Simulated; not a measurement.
The starting structures come from a database of crystals and need not be the phases stable at ambient conditions.

Evanescent states of LaN (P4/nmm, not sure to be the ambient phase, 4 atoms a cell, 18.7 Å³ an atom) along the normal of (100)

Calculation: r2SCAN (plane waves, PAW).

No gap correction and no spin-orbit coupling; mid-gap values are interpolated between computed energies.

Energies count from the valence-band top; κ is the least over a 8×8 mesh across the current.

```tsv
E (eV)	κ (1/Å)	where
0.06	0.094	off Γ
0.17	0.175	off Γ
0.28	0.208	off Γ
0.39	0.217	off Γ
0.49	0.225	off Γ
0.60	0.231	off Γ
0.71	0.235	off Γ
0.82	0.239	off Γ
0.94	0.242	off Γ
1.04	0.244	off Γ
1.16	0.244	Γ
1.26	0.240	Γ
1.38	0.234	Γ
1.49	0.226	Γ
1.59	0.210	Γ
1.71	0.186	Γ
1.81	0.152	Γ
1.93	0.101	Γ
```

### Question
How thick must the barrier be to attenuate the transmission by 10^8 when the electrodes' Fermi level lies at 0.49 eV, and what attenuation does that film give at 0.94 eV?

### Answer
d = 8 ln 10 / (2 × 0.225) = 40.9 Å. At 0.94 eV it gives 8 × 0.242/0.225 = 8.6 decades.
